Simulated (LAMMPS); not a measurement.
Dislocation glide with the stress varied; first case: a periodic row of edge dislocations in Cu (fcc), 140 Å apart on the (111) plane, under a shear stress of 50 MPa at 300 K (19620 atoms).

Model: classical MD, pair style eam, the elements' _u3.eam files (universal-3 set of Foiles, Baskes and Daw) (LAMMPS).

| stress (MPa) | speed | drag |
|---|---|---|
| 50 | 900 ± 12 m/s | 1.4e-5 Pa s |
| 100 | 1334 ± 5 m/s | 1.9e-5 Pa s |
| 200 | 1437 ± 3 m/s | 3.6e-5 Pa s |

Caution: at such speeds drag grows with speed, so τ b / v is not the low-speed coefficient.

Uncertainties are statistical and leave out the potential's own error. At 50 MPa the speed still changed during the 100 ps run by more than the ± given, so that row is a rough mean, not a settled steady speed.
